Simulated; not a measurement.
**A computed series for SnSe2: response to strain**

The parent structure is SnSe2 in the CdI2 type structure (space group P-3m1, No. 164; a = 3.840 Å, c = 6.006 Å; layered, stacked along the Cartesian z axis). Axes: x lies along a and z along c of the hexagonal cell.

Strains are applied to the cell and any free atomic positions relax; under biaxial strain the out-of-plane vector relaxes too; under stress the whole cell relaxes.

Method: PBE-D3(BJ)/PAW, scalar-relativistic without spin-orbit coupling.

```tsv
case	band gap	gap character	width of the top valence band	shortest interatomic distance	smallest direct gap
base	0.36 eV	indirect, K–Γ (79 % along) → k = (0, 0.400, 1/3) in the run's primitive reciprocal basis	1.99 eV	2.730 Å	0.82 eV
biaxial strain −4.26 %, plane normal [001], relaxed out of plane	0.29 eV	indirect, k = (0, 0.100, 0.167) in the run's primitive reciprocal basis → L–M (17 % along)	2.19 eV	2.687 Å	1.08 eV
biaxial strain −1.91 %, plane normal [001], relaxed out of plane	0.50 eV	indirect, k = (0, 0.100, 0.167) in the run's primitive reciprocal basis → k = (0, 0.400, -1/3) in the run's primitive reciprocal basis	1.93 eV	2.710 Å	1.15 eV
biaxial strain −1.18 %, plane normal [001], relaxed out of plane	0.47 eV	indirect, K–Γ (79 % along) → k = (0, 0.400, -1/3) in the run's primitive reciprocal basis	1.93 eV	2.718 Å	1.11 eV
biaxial strain +1.16 %, plane normal [001], relaxed out of plane	0.25 eV	indirect, K–Γ (79 % along) → k = (0, 0.400, -1/3) in the run's primitive reciprocal basis	2.07 eV	2.743 Å	0.53 eV
isotropic strain −3.35 %	0.12 eV	–	2.72 eV	2.686 Å	1.20 eV
isotropic strain +2.85 %	0.46 eV	indirect, K–Γ (79 % along) → Γ	1.52 eV	2.767 Å	0.51 eV
uniaxial strain ε_xx = +0.75 %	0.32 eV	indirect, Γ–C (21 % along) → k = (0, 0.400, 1/3) in the run's primitive reciprocal basis	–	2.729 Å	0.75 eV
uniaxial strain ε_zz = −2.70 %	0.17 eV	indirect, K–Γ (79 % along) → k = (0, 0.400, 1/3) in the run's primitive reciprocal basis	2.32 eV	2.727 Å	0.65 eV
uniaxial stress, 1 GPa tension along z	0.60 eV	indirect, k = (0, 0.100, -0.167) in the run's primitive reciprocal basis → k = (0, -1/2, 1/3) in the run's primitive reciprocal basis	1.57 eV	2.729 Å	1.14 eV
```

Stability under load was not tested beyond the relaxation. The zero or small gap of SnSe2 under biaxial strain −4.26 %, plane normal [001], relaxed out of plane, SnSe2 under biaxial strain +1.16 %, plane normal [001], relaxed out of plane, SnSe2 under isotropic strain −3.35 % and SnSe2 under uniaxial strain ε_zz = −2.70 % can change with the level of theory. k-point labels follow each cell's own Brillouin zone.
